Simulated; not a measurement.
Input and output of a self-consistent single point for Fe3Ge (I4mm, 4 atoms in the cell) (unnamed code).

Level of theory: PBEsol, harder PAW files (source: dft) made with PBE (plane waves; the unnamed code).

```yaml
crystal:
  lattice:
    - [0.00000, 2.86696, 2.86696]
    - [2.86696, 0.00000, 2.86696]
    - [2.86696, 2.86696, 0.00000]
  atoms:
    - { symbol: Fe, position: [0.50872, 0.50872, 0.49128], spin: 4.0 }
    - { symbol: Fe, position: [0.25000, 0.25000, 0.25000], spin: 4.0 }
    - { symbol: Fe, position: [0.75000, 0.75000, 0.75000], spin: 4.0 }
    - { symbol: Ge, position: [0.00000, 0.00000, 0.00000] }
```
(The spins are starting values, not results.)

Reference input (self-consistent single point, DFT, PBEsol, plane waves, default PAW files made with PBE): basis.ecutwfc = 420 eV; kpoints.mp_grid.grid = 5 5 5; hamiltonian.xc = pbesol; hamiltonian.pseudopotentials = {kind: paw} (the program's default PAW files); magnetization.spin_polarized = true; scf.occupations.method = gaussian; scf.occupations.width = 0.1 eV. This run's input differs from it in these lines:

Unnamed-code input:
```diff
@@ -11,3 +11,3 @@
 basis:
-  ecutwfc: 420.0
+  ecutwfc: 1015.0
 kpoints:
@@ -16,3 +16,3 @@
   xc: pbesol
-  pseudopotentials: { kind: paw }
+  pseudopotentials: { kind: paw, source: dft }
 magnetization:
```

Output, abridged:

```
SCF iter   1: F=—  HF=-17612.104924 eV  |F-HF|=—  |Δ(HF+E_count)|=         —  Δρ=1.40e-1 (↑1.40e-1 ↓1.22e-1)  dr2=8.50e-1  dr2_m=7.24e0  M=6.579 μB ∫|m|=6.839 μB  β_m=0.30  ethr=1.37e-3  ⟨swp⟩=2.0  Hψ=9645  notcnv=0
Mixer restart at iter 1: flushing history
all-band conjugate gradients solve this SCF's bands
preconditioner: auto → Kerker (q_TF=auto, 2.856 Å⁻¹)
spin=Collinear: Kerker preconditioning applied to the charge; magnetization (m = ρ↑ − ρ↓) channel mixes plain (no charge-response kernel on spin).
   [... lines left out ...]
SCF iter  12: F=—  HF=-17611.128957 eV  |F-HF|=—  |Δ(HF+E_count)|=   5.45e-9  Δρ=4.09e-6 (↑2.51e-6 ↓4.09e-6)  dr2=2.16e-8  dr2_m=5.44e-10  M=5.860 μB ∫|m|=6.224 μB  β_m=0.95  ethr=6.29e-11  ⟨swp⟩=2.7  Hψ=2837  notcnv=0  defer=153
SCF iter  13: F=-17611.128957 eV  HF=-17611.128957 eV  |F-HF|=6.29e-9  |Δ(HF+E_count)|=  1.71e-10  Δρ=1.74e-6 (↑1.74e-6 ↓1.66e-6)  dr2=5.95e-9  dr2_m=5.27e-11  M=5.860 μB ∫|m|=6.224 μB  ethr=3.48e-11  ⟨swp⟩=10.4  Hψ=8506  notcnv=0
SCF 1 converged in 13 iterations: F = -17611.128957 eV  dr2 = 5.95e-9
Magnetization: 5.8602 μB (33.9301 up, 28.0699 down)
Absolute magnetization: 6.2247 μB (∫|ρ↑−ρ↓|, with the PAW one-centre terms)
Spin contamination: 0.0851 ħ² per cell (⟨S²⟩ above its minimum at these occupations)
Per-site moments (μB) at R_I (Å): [(2.5361173332469154, 1.0124113922338238), (1.7167917370183328, 1.012411392233824), (1.716791737018333, 1.0124113922338238), (-0.047589115034354, 1.0241791145779986)]
Free energy (F): -17611.128957 eV
Internal energy: -17611.106768 eV  (E = F + TS)
E sigma→0 (E₀):  -17611.117862 eV
Entropy (-TS):   -0.022189 eV (-5.547 meV/atom)
Fermi energy:    19.210348 eV
--- Forces (eV/Å), atoms counted from 1 ---
  atom   1  Fe     0.00000000     0.00000000    -0.34437339
  atom   2  Fe     0.00000000    -0.00000000     0.14709537
   [... lines left out ...]
  atom   4  Ge    -0.00000000     0.00000000     0.05017769
--- Stress (GPa, compression-positive) ---
       -8.355257       0.000000      -0.000000
        0.000000      -8.355257       0.000000
       -0.000000       0.000000      -8.374036
  P = ⅓ Tr σ = -8.3615 GPa (-83.615 kbar)
  The stress holds the Pulay correction. Without it, at fixed plane waves, as pw.x and ABINIT print it: P = -8.3641 GPa
```

The run converged in 13 iterations. Against the reference run the pressure moves little (-8.39 to -8.36 GPa), the largest force stays at 0.344 eV/Å and the size of the net moment stays at 1.47 μB/atom.

The starting cell comes from a database of computed structures (which also holds hypothetical and non-ambient phases and stackings), without a prior relaxation at this level. Its lattice was rescaled by up to half a per cent. One atom was moved a little off its site on purpose. The magnetic order is the one reached from the typed start; others were not searched systematically. The unnamed code's pressure includes its estimate of the finite-basis (Pulay) stress.

Cost on one core of a shared machine: roughly 40 s.
